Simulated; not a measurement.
The starting structures come from a database of crystals and need not be the phases stable at ambient conditions.

 Where the default PAW files enter, the runs use the earlier of the program's two default sets.

Here is the system:

```
CELL_PARAMETERS angstrom
      4.50617     0.00000     0.00000
      0.00000     6.34882     0.00000
      0.00000     0.00000     4.50617
ATOMIC_POSITIONS crystal
  Al 0.00000 0.00000 0.00000
  In 0.50000 0.50000 0.50000
  Sb 0.50000 0.76663 0.00000
  Sb 0.00000 0.23337 0.50000
```

Space group of this cell: P-4m2. The cell is taken as given.

All values below come from r2SCAN (plane waves, PAW).

The current runs along the normal of the first two printed vectors; no spin-orbit coupling. Scaled by the factor s: the length along the current (ions clamped). Meshes 8×6×8 and 8×6 across the current in all rows.

| s | mean pressure (GPa) | slowest mid-gap decay constant κ (1/Å) |
|---|---|---|
| 0.97 | 1.6 | 0.064 |
| 1.00 | -0.1 | 0.055 |
| 1.03 | -1.4 | ? |

Task: Take the slope of the slowest mid-gap decay constant κ against ln s from the two given rows, extrapolate to s = 1.03, and say what the run there gives.

Result: Slope = (0.064 − 0.055) / ln 0.97 = -0.295 1/Å. The line gives 0.055 + (-0.295) × ln 1.03 = 0.046 1/Å. The run gives 0.045 1/Å, slightly under the line; the rounded values are too coarse to size the difference.
